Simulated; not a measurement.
**Hypothetical R3c PbZrO3 under a change: pressure 0.7 GPa**

Take PbZrO3 (space group R3c, No. 161; a = 5.8429 Å, c = 14.4283 Å (hexagonal axes); a hypothetical phase, not in the database extracts checked) as the base.

Modification: cell and atoms relaxed at a pressure of 0.7 GPa.

Level of theory: PBEsol, without spin-orbit coupling. Γ-centred 7×7×7 mesh, Fermi–Dirac width 0.05 eV.

- Volume per atom: 14.13 Å³ (base 14.22 Å³)
- Density: 8.14 g/cm³ (base 8.09 g/cm³)
- c/a ratio: 2.465 (base 2.469)
- Shortest interatomic distance: 204.1 pm (base 204.2 pm)
- Enthalpy H = E + PV relative to the base's energy: +0.06 eV/atom
- Band gap: 2.94 eV (base 2.95 eV)
- Gap character: direct at F (base direct at F)
- Width of the top valence band: 0.75 eV (base 0.74 eV)
- Valley order (the lowest conduction-band minima on the path, energy above the VBM, named in the base's zone): F (1/2, 0, 1/2) 2.94 eV; T (1/2, 1/2, 1/2) 3.38 eV; L (0, 0, 1/2) 3.51 eV; Γ 3.51 eV (base F (1/2, 0, 1/2) 2.95 eV; T (1/2, 1/2, 1/2) 3.41 eV; L (0, 0, 1/2) 3.53 eV; Γ 3.53 eV)

With Pb present, leaving out spin-orbit coupling can change the band edges. Load acts through the strain it causes; cell and atoms are relaxed under it. No phonon test of stability was made.
